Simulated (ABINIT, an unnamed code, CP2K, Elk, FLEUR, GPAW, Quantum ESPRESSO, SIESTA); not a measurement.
**Code comparison for CaCo2Ge2 (I4/mmm, 5 atoms in the cell)**

Self-consistent single point, at a second geometry (lattice scaled by 0.98). First geometry:

```
Ca(CoGe)2
1.0
   -2.00458     2.00458     5.22806
    2.00458    -2.00458     5.22806
    2.00458     2.00458    -5.22806
Ca Co Ge
1 2 2
Direct
  0.00000   0.00000   0.00000
  0.25000   0.75000   0.50000
  0.75000   0.25000   0.50000
  0.36710   0.36710   0.00000
  0.63290   0.63290   0.00000
```

Shared settings, as the unnamed code writes them: kpoints.mp_grid.grid = 7 7 7; scf.occupations.method = fermi_dirac; scf.occupations.width = 0.0037 Ry. Potentials and cutoffs stand in the table.

```csv
code,model,ΔF from the first geometry (meV/atom),pressure (GPa),largest force (eV/Å),cutoff
CP2K,"LDA (Pade form), GPW, DZVP-MOLOPT-SR-GTH basis, GTH-PADE potentials (GTH_POTENTIALS)",-47.3,-4.55,0.108,grid 600 Ry
ABINIT,"LDA (PW92), PAW (JTH v2.0 LDA PAW)",-47.5,-4.80,0.020,30 Ha
FLEUR,"LDA (Vosko-Wilk-Nusair), all-electron FLAPW (FLEUR), scalar-relativistic valence",-51.4,–,–,Kmax 3.9 1/bohr
Quantum ESPRESSO,"LDA (PZ), PSlibrary ultrasoft (LDA) pseudopotentials",-42.5,-3.74,0.155,55 Ry
SIESTA,"LDA PW92, numerical atomic orbitals DZP, PseudoDojo LDA standard norm-conserving potentials (rewritten from UPF to PSML)",-11.6,2.16,0.365,grid 400 Ry
GPAW,"LDA (Perdew-Wang 92), GPAW PAW datasets LDA (gpaw-data 1.0.1)",-45.3,-4.15,0.030,800 eV
unnamed code,"LDA (PW92), PAW files made with PBE",-49.7,-4.93,0.022,30.9 Ry
Elk,"LDA (PW92), all-electron FP-LAPW, Elk's shipped species files, default APW+lo basis",-52.0,–,–,rgkmax 7
```

A dash marks a value that a program does not give, or that is left out as unsure.

On the unnamed code's run: spin polarisation is off.

The spread over the programs that give each value: ΔF from the first geometry within 40.4 meV/atom; pressure within 7.09 GPa; largest force within 0.345 eV/Å.

CP2K and SIESTA use small atom-centred bases, whose incompleteness enters pressures, forces and empty levels differently from a plane-wave cutoff. FLEUR and Elk treat all electrons, but the usual bases taken here (sphere radii, linearisation, local orbitals, empty states) were not tested for convergence, so the values are no reference for the others. The unnamed code's pressure is given at a fixed set of plane waves, as the other plane-wave codes print theirs; with its correction for the finite basis it is -4.87 GPa. The same LDA comes in different parametrisations, which differ slightly. In the pressure, SIESTA (by 6.64) lies more than 1 GPa from the median of the plane-wave programs. In the force vectors, CP2K (by 0.133), Quantum ESPRESSO and SIESTA (by 0.390) lie more than 0.08 eV/Å from the median of the plane-wave programs.

The starting cell comes from a database of computed structures (which also holds hypothetical and non-ambient phases and stackings), without a prior relaxation at this level. Its lattice was rescaled by a random factor within 2.5 % of one. For this run, on top of that: lattice scaled by 0.98.

Keys are those of the unnamed code.
